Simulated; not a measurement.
Consider a 20-atom cell of (Ga,Al)2O3 started in the beta-gallia structure, site fractions Ga 0.500, Al 0.500, short-range order +0.12 in the first shell of the mixed sites (0 is random, a negative value favours unlike neighbours), space group Pm at the end. Its start:

```yaml
crystal:
  lattice:
    - [0.00000, -3.01617, 0.00000]
    - [11.85442, 0.00000, -2.91451]
    - [0.00182, 0.00000, 5.77774]
  atoms:
    - { symbol: Al, position: [0.00000, 0.08866, 0.78928] }
    - { symbol: Al, position: [0.50000, 0.59249, 0.79950] }
    - { symbol: Ga, position: [0.00000, 0.90678, 0.20153] }
    - { symbol: Al, position: [0.50000, 0.41603, 0.21189] }
    - { symbol: Al, position: [0.00000, 0.65366, 0.31572] }
    - { symbol: Ga, position: [0.50000, 0.16098, 0.31055] }
    - { symbol: Ga, position: [0.00000, 0.34721, 0.69342] }
    - { symbol: Ga, position: [0.50000, 0.83940, 0.67847] }
    - { symbol: O, position: [0.00000, 0.16066, 0.09561] }
    - { symbol: O, position: [0.50000, 0.65583, 0.11201] }
    - { symbol: O, position: [0.00000, 0.83052, 0.88632] }
    - { symbol: O, position: [0.50000, 0.34564, 0.90502] }
    - { symbol: O, position: [0.00000, 0.17407, 0.57190] }
    - { symbol: O, position: [0.50000, 0.66656, 0.55923] }
    - { symbol: O, position: [0.00000, 0.81857, 0.42760] }
    - { symbol: O, position: [0.50000, 0.33193, 0.43184] }
    - { symbol: O, position: [0.00000, 0.49569, 0.25829] }
    - { symbol: O, position: [0.50000, 0.99606, 0.25764] }
    - { symbol: O, position: [0.00000, 0.51260, 0.74950] }
    - { symbol: O, position: [0.50000, 0.00667, 0.74469] }
```

The mixing enthalpy is taken against the end members in the beta-gallia type (which need not be the stable form of Al2O3), relaxed in the same cell and mesh.

Methods: PBE (plane waves to 420 eV, PAW); HSE06 (plane waves to 420 eV, PAW). Geometries and values that name no level are of the first. Spin–orbit coupling is left out; PBE gaps are too small against experiment. Its k-point mesh 7×2×4, Fermi–Dirac width 0.01 eV. HSE06 ran on meshes of its own (5×2×3); its edges and gaps are taken over the mesh and over extra points off it, mostly where PBE has its edges.

```json
[
 {"end member": "Ga2O3", "weight": "0.500", "volume per atom (Å³)": "10.96"},
 {"end member": "Al2O3", "weight": "0.500", "volume per atom (Å³)": "9.65"}
]
```

**Question.** Predict the alloy's volume, bond lengths, mixing enthalpy and gap.

**Answer.** 
* **volume per atom**: 10.35 Å³
* **Ga–O bonds**: 1.989 Å on average, from 1.839 to 2.107 (22)
* **Al–O bonds**: 1.850 Å on average, from 1.776 to 2.051 (18)
* **mixing enthalpy per site of the mixed sublattice**: 40 meV
* **departure of the mean lattice parameter from Vegard's line**: +0.2 %
* **PBE gap over the mesh and listed points off it**: 2.98 eV
* **HSE06 gap (5×2×3 mesh)**: 4.76 eV
